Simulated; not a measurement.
Base system: GaP in the zinc blende structure (space group F-43m, No. 216; a = 5.439 Å).

Levels (PAW, earlier PAW set): PBEsol (420 eV, without spin-orbit coupling); r2SCAN (500 eV, no SOC); HSE06 (420 eV, scalar-relativistic without spin-orbit coupling); PBEsol+SOC (420 eV, noncollinear with spin-orbit coupling); HSE06+SOC (420 eV, with spin-orbit coupling).

One geometry, relaxed with PBEsol, under each level:

Notes on the quantities. hole mass: degenerate bands, along [100].

The valence-band top lists the three highest levels at Γ (Kramers pairs under SOC), from the VBM.

```tsv
level	band gap	lowest conduction level above the VBM at special points	valence-band top at Γ	electron mass	hole mass	pressure
PBEsol	1.45 eV	X 1.50 eV; L 1.60 eV; Γ 1.80 eV; K 2.06 eV	0.00, 0.00, 0.00 eV	1.1 mₑ along k, 0.23 mₑ across (off the special points)	0.11, 0.37, 0.37 mₑ (at Γ)	0.00 GPa
r2SCAN	[?]	[?]	–	1.1 mₑ along k, 0.23 mₑ across (off the special points)	[?]	[?]
HSE06	2.24 eV	X 2.27 eV; L 2.53 eV; Γ 2.85 eV	–	–	–	–
PBEsol+SOC	1.43 eV	X 1.47 eV; L 1.57 eV; Γ 1.77 eV; K 2.03 eV	0.00, 0.00, -0.09 eV	1.1 mₑ along k, 0.23 mₑ across (off the special points)	0.14, 0.36 mₑ (at Γ)	-0.02 GPa
HSE06+SOC	2.21 eV	X 2.24 eV; L 2.50 eV; Γ 2.82 eV	0.00, 0.00, -0.10 eV	–	–	–
```

Give the withheld r2SCAN results.


- r2SCAN, band gap: 1.84 eV
- r2SCAN, lowest conduction level above the VBM at special points: X 1.90 eV; L 2.07 eV; Γ 2.42 eV; K 2.47 eV
- r2SCAN, hole mass: 0.13, 0.37, 0.37 mₑ (at Γ)
- r2SCAN, pressure: 0.63 GPa

Single points use the geometry relaxed with PBEsol. Their cutoffs differ, which shifts pressures a little. HSE06 was sampled on its mesh, a few special points and the semilocal edge points, so its gap is an upper bound. The spin-orbit shifts are approximate. Masses are band curvatures over ±0.01 Å⁻¹ around the edge. Along k means along the line from Γ to the band edge. No phonon test of stability was made.
